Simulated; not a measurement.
Cost and result by functional for the adsorption energy of H on monolayer 1H WS2, one in a 3x3 cell, started at the site 'bridge S-S (span 3.2 Å)', in the program (plane waves, PAW). Single points on the PBE structure, on one kind of machine; costs are rough ratios of the slab run's core time (references not counted) to the cheapest single point. r2SCAN's cost holds its higher cutoff (500 against 420 eV). Differences are taken against r2SCAN for comparison alone: no measured value is at hand, so the table doesn't rank accuracy. The points keep PBE's geometry, so the relaxation of a polaron and the settling of charge on one site are left out.

Model: 28-atom slab, 2x2x1 mesh, Fermi-Dirac 0.01 eV, dipole correction, 1 atoms held, the rest relaxed; no symmetry held; spin-polarised, ending with about 1.0 μB a cell; orders that need a larger cell were not tried, no spin-orbit, no U, no dispersion correction. At the end it is bonded to 2 S. In PBE it is, or lies within 0.03 eV of, the lowest of the starts that converged. These notes are the PBE run's. r2SCAN: The program's check for a lower electronic state was not made. Adsorption energies are against ½ H2(g). A negative adsorption energy means that the adsorbate is more stable on the surface than in its reference.

```csv
functional,relative cost,adsorption energy (eV),less r2SCAN (eV)
RPBE,1,2.29,0.03
r2SCAN,2,2.26,0.00
PBE (the relaxed run's value),–,2.14,-0.12
```

The values span 0.15 eV, while the single points' costs differ by a factor of roughly 2. Differences are of unrounded values.

The program is an electronic-structure code.
